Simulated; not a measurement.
The reference is In2HgTe4 (space group I-4, No. 82; a = 6.231 Å, c = 12.405 Å). Axes: x, y, z lie along a, b, c of the conventional cell.

Computed with PBEsol, no spin-orbit coupling.

It is then changed as follows: every lattice vector is shortened by 3.00 %; the atoms relax in the strained cell.

### Question
Predict the stress tensor and what it implies for the stiffness.

### Answer
Stress of the strained cell less that of the base (GPa, compression positive):
```
   3.23    0.00    0.00
   0.00    3.23    0.00
   0.00    0.00    3.30
```

Then B = −ΔP/(ΔV/V₀) with ΔV/V₀ = -0.0873 gives secant stiffness values (nonlinear terms included at this strain): B (at held cell shape, above the free-shape value) ≈ 37 GPa.

As a check, the harmonic strain energy −½ V₀ Δσ:ε is 31 meV/atom; the computed energy rise is 27 meV/atom.

Whether these cells are dynamically stable was not tested.
